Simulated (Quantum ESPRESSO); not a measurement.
Output of a Quantum ESPRESSO run (abridged):

```
     Message from routine setup:
     using ibrav=0 with symmetry is DISCOURAGED, use correct ibrav instead
     G-vector sticks info
     --------------------
     sticks:   dense  smooth     PW     G-vecs:    dense   smooth      PW
     Sum        3105    2475    709               156507   111929   17077

     bravais-lattice index     =            0
     lattice parameter (alat)  =      14.4340  a.u.
     unit-cell volume          =    3275.3624 (a.u.)^3
     number of atoms/cell      =           22
     number of atomic types    =            3
     number of electrons       =       208.00
     number of Kohn-Sham states=          112
     kinetic-energy cutoff     =      40.0000  Ry
     charge density cutoff     =     200.0000  Ry
     scf convergence threshold =      1.0E-11
     mixing beta               =       0.3000
     number of iterations used =            8  plain     mixing
     Exchange-correlation= SLA  PW   PSX  PSC
                           (   1   4  10   8   0   0   0)

     crystal axes: (cart. coord. in units of alat)
               a(1) = (   0.568315  -0.822811   0.000000 )
               a(2) = (   0.568315   0.822811   0.000000 )
               a(3) = (   0.000000   0.000000   1.164619 )

     reciprocal axes: (cart. coord. in units 2 pi/alat)
               b(1) = (  0.879794 -0.607673  0.000000 )
               b(2) = (  0.879794  0.607673 -0.000000 )
               b(3) = ( -0.000000  0.000000  0.858650 )

     ./sn_pbesol_v1.4.uspp.F.UPF
     Pseudo is Ultrasoft + core correction, Zval = 14.0
     Using radial grid of  891 points,  6 beta functions with:
     Q(r) pseudized with  8 coefficients,  rinner =    1.350   1.350   1.350
                                                       1.350   1.350

     ./s_pbesol_v1.4.uspp.F.UPF
     Pseudo is Ultrasoft + core correction, Zval =  6.0
     Using radial grid of  907 points,  6 beta functions with:
   [... lines left out ...]
        17        F      tau(  17) = (   0.2828391  -0.3995899   0.7857683  )
        18        F      tau(  18) = (   0.8537912   0.3995899   0.2034589  )
        19        F      tau(  19) = (   0.8537912  -0.3995899   0.7857683  )
        20        F      tau(  20) = (   0.2828391   0.3995899   0.2034589  )
        21        F      tau(  21) = (   0.5683151   0.1912377   0.9129098  )
        22        F      tau(  22) = (   0.5683151  -0.1912377   0.3306004  )

     number of k points=     6
                       cart. coord. in units 2pi/alat
        k(    1) = (   0.0000000   0.0000000   0.0000000), wk =   0.2500000
        k(    2) = (   0.0000000   0.0000000  -0.4293250), wk =   0.2500000
        k(    3) = (  -0.4398968  -0.3038365   0.0000000), wk =   0.5000000
        k(    4) = (  -0.4398968  -0.3038365  -0.4293250), wk =   0.5000000
        k(    5) = (  -0.8797936   0.0000000   0.0000000), wk =   0.2500000
        k(    6) = (  -0.8797936   0.0000000  -0.4293250), wk =   0.2500000

     Dense  grid:   156507 G-vectors     FFT dimensions: (  72,  72,  80)

     Smooth grid:   111929 G-vectors     FFT dimensions: (  60,  60,  72)

     Initial potential from superposition of free atoms

     starting charge     199.9996, renormalised to     208.0000
     Self-consistent Calculation

     iteration #  1     ecut=    40.00 Ry     beta= 0.30
     Davidson diagonalization with overlap
     ethr =  1.00E-02,  avg # of iterations =  2.3

     total energy              =   -1902.48860461 Ry
     estimated scf accuracy    <       3.47656461 Ry

     iteration #  2     ecut=    40.00 Ry     beta= 0.30
     Davidson diagonalization with overlap
     ethr =  1.67E-03,  avg # of iterations =  2.0

     total energy              =   -1902.34295614 Ry
     estimated scf accuracy    <       0.78771948 Ry

     iteration #  3     ecut=    40.00 Ry     beta= 0.30
     Davidson diagonalization with overlap
     ethr =  3.79E-04,  avg # of iterations =  2.3

     total energy              =   -1902.55201713 Ry
     estimated scf accuracy    <       0.04677497 Ry

   [... 12 blocks of this kind left out ...]

     iteration # 16     ecut=    40.00 Ry     beta= 0.30
     Davidson diagonalization with overlap
     ethr =  1.00E-13,  avg # of iterations =  2.0

     total energy              =   -1902.55676582 Ry
     estimated scf accuracy    <          2.0E-11 Ry

     iteration # 17     ecut=    40.00 Ry     beta= 0.30
     Davidson diagonalization with overlap
     ethr =  1.00E-13,  avg # of iterations =  1.0
     End of self-consistent calculation

          k = 0.0000 0.0000 0.0000 ( 14011 PWs)   bands (ev):

   -19.1083 -19.0973 -19.0009 -18.9993 -18.7521 -18.7322 -18.6907 -18.6897
   -18.6851 -18.6696 -18.4982 -18.4975 -16.6122 -16.6108 -16.6106 -16.6089
   -16.6002 -16.5996 -16.5877 -16.5863 -16.5793 -16.5701 -16.5617 -16.5613
   -16.5606 -16.5599 -16.5510 -16.5477 -16.5473 -16.5447 -16.5312 -16.5290
   -16.4965 -16.4963 -16.4372 -16.4266 -16.4127 -16.4108 -16.4020 -16.3915
   -16.3894 -16.3822 -16.3178 -16.3145 -16.3032 -16.3009 -16.2378 -16.2110
   -16.1909 -16.1872 -16.1450 -16.0954  -7.3802  -7.3071  -3.5879  -3.4594
    -3.4163  -3.3730  -3.3083  -2.9135  -2.3329  -1.5918  -1.5618  -1.4382
    -1.1764  -1.0922  -0.9693  -0.9135  -0.8098  -0.7930  -0.7181  -0.6024
    -0.3922  -0.3564  -0.2877  -0.1905  -0.0928  -0.0198   0.1477   0.2000
     0.2738   0.2923   0.3207   0.3229   0.3937   0.4381   0.4412   0.5017
     0.5113   0.5742   0.6499   0.7726   1.2568   1.4730   1.7741   1.9610
     1.9739   2.6960   3.1290   3.3185   3.3252   3.3998   3.5590   4.0030
     6.3889   6.5456   6.5718   6.7690   6.9020   7.5870   7.6127   7.9517

          k = 0.0000 0.0000-0.4293 ( 14010 PWs)   bands (ev):

   -19.1028 -19.1028 -19.0001 -19.0001 -18.7432 -18.7432 -18.6902 -18.6902
   -18.6763 -18.6763 -18.4978 -18.4978 -16.6107 -16.6107 -16.6107 -16.6107
   -16.5998 -16.5998 -16.5870 -16.5870 -16.5750 -16.5750 -16.5616 -16.5616
   -16.5603 -16.5603 -16.5490 -16.5490 -16.5465 -16.5465 -16.5299 -16.5299
   -16.4965 -16.4965 -16.4197 -16.4197 -16.4119 -16.4119 -16.4068 -16.4068
   -16.3902 -16.3902 -16.3155 -16.3155 -16.3023 -16.3023 -16.2254 -16.2254
   -16.1876 -16.1876 -16.1182 -16.1182  -7.3452  -7.3452  -3.5237  -3.5237
    -3.4431  -3.4431  -3.0524  -3.0524  -1.9360  -1.9360  -1.5946  -1.5946
    -1.1262  -1.1262  -1.0344  -1.0344  -0.7552  -0.7552  -0.6516  -0.6516
    -0.2930  -0.2930  -0.2710  -0.2710  -0.1108  -0.1108   0.2280   0.2280
     0.2555   0.2555   0.3632   0.3632   0.4200   0.4200   0.4755   0.4755
     0.6293   0.6293   0.6327   0.6327   1.3638   1.3638   1.9940   1.9940
   [... lines left out ...]
     highest occupied, lowest unoccupied level (ev):     4.0030    6.3889
!    total energy              =   -1902.55676582 Ry
   [... lines left out ...]
     atom   10 type  2   force =     0.00000000   -0.00555532    0.00226462
     atom   11 type  3   force =     0.00007091    0.00293428   -0.00267183
     atom   12 type  3   force =    -0.00007091   -0.00293428   -0.00267183
     atom   13 type  3   force =    -0.00007091    0.00293428   -0.00267183
     atom   14 type  3   force =     0.00007091   -0.00293428   -0.00267183
     atom   15 type  3   force =    -0.00000000   -0.00690220    0.00395638
     atom   16 type  3   force =     0.00000000    0.00690220    0.00395638
     atom   17 type  3   force =     0.00103800   -0.00684504   -0.00097611
     atom   18 type  3   force =    -0.00103800    0.00684504   -0.00097611
     atom   19 type  3   force =    -0.00103800   -0.00684504   -0.00097611
     atom   20 type  3   force =     0.00103800    0.00684504   -0.00097611
     atom   21 type  3   force =     0.00000000   -0.00374517   -0.01121581
     atom   22 type  3   force =     0.00000000    0.00374517   -0.01121581

     Total force =     0.053014     Total SCF correction =     0.000002

          total   stress  (Ry/bohr**3)                   (kbar)     P=      -25.63
  -0.00020201  -0.00000000   0.00000000          -29.72       -0.00        0.00
  -0.00000000  -0.00015911   0.00000000           -0.00      -23.41        0.00
   0.00000000   0.00000000  -0.00016158            0.00        0.00      -23.77

   JOB DONE.
```

Reconstruct the input of this run.

Other spellings and defaults could give the same log, and not every line can be read from it. The input that was run (DFT, PBEsol, plane waves, GBRV 1.5 ultrasoft (PBESOL) pseudopotentials):

```fortran
&CONTROL
  calculation = 'scf'
  prefix = 'run'
  outdir = './out'
  pseudo_dir = './'
  tprnfor = .true.
  tstress = .true.
/
&SYSTEM
  ibrav = 0
  nat = 22
  ntyp = 3
  ecutwfc = 40
  ecutrho = 200
  occupations = 'fixed'
  nbnd = 112
/
&ELECTRONS
  conv_thr = 1.0e-11
  mixing_beta = 0.3
/
ATOMIC_SPECIES
Sn   118.7100  sn_pbesol_v1.4.uspp.F.UPF
S     32.0600  s_pbesol_v1.4.uspp.F.UPF
F     18.9984  f_pbesol_v1.4.uspp.F.UPF
ATOMIC_POSITIONS {angstrom}
Sn    4.3408600000    2.2623771054    1.3079943200
Sn    4.3408600000   -2.2623771054    5.7557443200
Sn    6.3156908484    1.0702895190    5.9413934050
Sn    2.3660291516   -1.0702895190    1.4936434050
Sn    2.3660291516    1.0702895190    5.9413934050
Sn    6.3156908484   -1.0702895190    1.4936434050
Sn    4.3408600000    4.3929005754    4.9725845000
Sn    4.3408600000   -4.3929005754    0.5248345000
S     4.3408600000    2.0538497640    3.8961400450
S     4.3408600000   -2.0538497640    8.3438900450
F     7.1664994084    1.1672000556    7.9773954450
F     1.5152205916   -1.1672000556    3.5296454450
F     1.5152205916    1.1672000556    7.9773954450
F     7.1664994084   -1.1672000556    3.5296454450
F     4.3408600000    4.4122575438    1.0013664350
F     4.3408600000   -4.4122575438    5.4491164350
F     2.1603592048   -3.0521162772    6.0017938500
F     6.5213607952    3.0521162772    1.5540438500
F     6.5213607952   -3.0521162772    6.0017938500
F     2.1603592048    3.0521162772    1.5540438500
F     4.3408600000    1.4606969466    6.9729155850
F     4.3408600000   -1.4606969466    2.5251655850
K_POINTS {automatic}
2 2 2  0 0 0
CELL_PARAMETERS {angstrom}
   4.3408600000    -6.2847300000     0.0000000000
   4.3408600000     6.2847300000     0.0000000000
   0.0000000000     0.0000000000     8.8955000000
```

The starting cell comes from a database of computed structures (which also holds hypothetical and non-ambient phases and stackings), without a prior relaxation at this level.
